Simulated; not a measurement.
NbO (Pm-3m), PBEsol, DFPT electron-phonon coupling, linearised Boltzmann equation: phonon-limited resistivity 14.6 μΩ·cm at 300 K, current-weighted mean free path 9.2 nm, Drude plasma energy 5.59 eV.

Task: What is the classical skin depth at 10 GHz (nonmagnetic, μ₀ = 1.257×10⁻⁶ H/m)?

Result: δ = √(ρ/(π f μ₀)) = 1920 nm.

Task: What Drude relaxation time do resistivity and plasma energy imply?

Result: ω_p = 8.49e15 s⁻¹, so τ = 1/(ε₀ ω_p² ρ) = 10.7 fs, a damping ħ/τ of 61.4 meV.

Task: Estimate the resistivity of a 20 nm square wire with diffuse walls from ρ ≈ ρ₀(1 + 3ℓ/4d).

Result: 1 + 0.75 × 9.2/20 = 1.34, so ρ ≈ 19.6 μΩ·cm and a line 1 μm long has 491 Ω. The formula is the free-electron limit for d well above ℓ; grain boundaries add to it.

A metal at this level (no band gap). Only scattering by harmonic phonons is included (no impurities, grain boundaries, electron-electron scattering or thermal expansion). Spin-orbit coupling is left out. Halving the electron mesh (20x20x20) moves the resistivity by up to 6 % at 300 K, the mean free path by up to 2 %. Smearing 0.20 eV; phonons on a 3x3x3 q mesh, which this run doesn't test.

Formula and space group known from diffraction (Crystallography Open Database), not checked to be the room-temperature form: NbO (Pm-3m).
